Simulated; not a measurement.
The reference is ZnO in the wurtzite structure (space group P6_3mc, No. 186; a = 3.2298 Å, c = 5.2148 Å).

Now apply this change: a fraction x = 0.75 of the O sites is given to S, ordered in a cell of 8 atoms (starting symmetry Cm) and fully relaxed.

The other end (x = 1) is ZnS in the wurtzite structure (space group P6_3mc, No. 186): 19.23 Å³/atom, gap 2.15 eV.

Levels (PAW): PBEsol (420 eV, no spin-orbit coupling); r2SCAN (500 eV, no spin-orbit coupling).

The geometry is relaxed with PBEsol.

| Item | Value |
|---|---|
| PBEsol band gap | 0.69 eV |
| PBEsol pressure | 0.00 GPa |
| PBEsol width of the top valence band | 1.60 eV |
| PBEsol gap character | direct at Γ |

### Question
Predict the band gap, pressure, width of the top valence band and gap character from r2SCAN.

### Answer
The band gap rises by 0.537 eV, from 0.69 eV to 1.22 eV; the pressure goes from zero to 1.38 GPa; the width of the top valence band remains 1.60 eV; the gap character (in this cell's own zone, which can be folded) stays direct at Γ.

Single points use the geometry relaxed with PBEsol. Their cutoffs differ, which shifts pressures a little. These are small ordered cells, not random alloys; other orderings at the same x differ. No phonon test of stability was made. k-point labels follow each cell's own Brillouin zone.
